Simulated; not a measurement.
Cost and accuracy: intrinsic stacking-fault energy of Al 3C with intrinsic stacking, 8 layers, by k-point mesh

Single points on one relaxed geometry. Cost is the processor time of all runs that the value needs, as a ratio to the cheapest row; the runs were made on one class of machine, shared with other work, so the ratios are rough and given to one figure. Meshes are listed for each cell used.

Calculation: PBE (plane waves to 420 eV, PAW). Spin–orbit coupling is left out.

Settings tried: 9×9×5, 9×9×2, width 0.05 eV; 9×9×5, 9×9×2, width 0.1 eV; 9×9×5, 9×9×2, width 0.2 eV; 12×12×7, 12×12×3, width 0.2 eV; 12×12×7, 12×12×3, width 0.05 eV; 12×12×7, 12×12×3, width 0.1 eV; 15×15×9, 15×15×3, width 0.05 eV; 15×15×9, 15×15×3, width 0.2 eV; 15×15×9, 15×15×3, width 0.1 eV; 21×21×12, 21×21×5, width 0.2 eV; 21×21×12, 21×21×5, width 0.1 eV; 21×21×12, 21×21×5, width 0.05 eV; 27×27×16, 27×27×6, width 0.1 eV; 27×27×16, 27×27×6, width 0.2 eV; 27×27×16, 27×27×6, width 0.05 eV; 33×33×20, 33×33×7, width 0.1 eV; 33×33×20, 33×33×7, width 0.2 eV; 33×33×20, 33×33×7, width 0.05 eV. The reference row is 33×33×20, 33×33×7, width 0.1 eV, with 115 mJ/m².

Task: Estimate the value and relative cost of each setting, and say which suffices for 5 mJ/m².

Result: 
```csv
setting,relative cost,intrinsic stacking-fault energy (mJ/m²)
"9×9×5, 9×9×2, width 0.05 eV",1,137
"9×9×5, 9×9×2, width 0.1 eV",1,131
"9×9×5, 9×9×2, width 0.2 eV",1,107
"12×12×7, 12×12×3, width 0.2 eV",2,142
"12×12×7, 12×12×3, width 0.05 eV",2,118
"12×12×7, 12×12×3, width 0.1 eV",2,127
"15×15×9, 15×15×3, width 0.05 eV",3,125
"15×15×9, 15×15×3, width 0.2 eV",3,124
"15×15×9, 15×15×3, width 0.1 eV",3,128
"21×21×12, 21×21×5, width 0.2 eV",8,121
"21×21×12, 21×21×5, width 0.1 eV",9,118
"21×21×12, 21×21×5, width 0.05 eV",10,117
"27×27×16, 27×27×6, width 0.1 eV",10,117
"27×27×16, 27×27×6, width 0.2 eV",20,120
"27×27×16, 27×27×6, width 0.05 eV",20,115
"33×33×20, 33×33×7, width 0.1 eV",30,115
"33×33×20, 33×33×7, width 0.2 eV",30,119
"33×33×20, 33×33×7, width 0.05 eV",30,113
```

Every row stays within 5 mJ/m² of the reference from 21×21×12, 21×21×5, width 0.1 eV on (miss +3 mJ/m²), at a relative cost of 9 against 30. With nothing dearer than 15×15×9, 15×15×3, width 0.1 eV allowed, 12×12×7, 12×12×3, width 0.05 eV comes closest, missing by +3 mJ/m², but by chance: the same meshes give 127 and 142 mJ/m² at the other widths, so they are not converged.
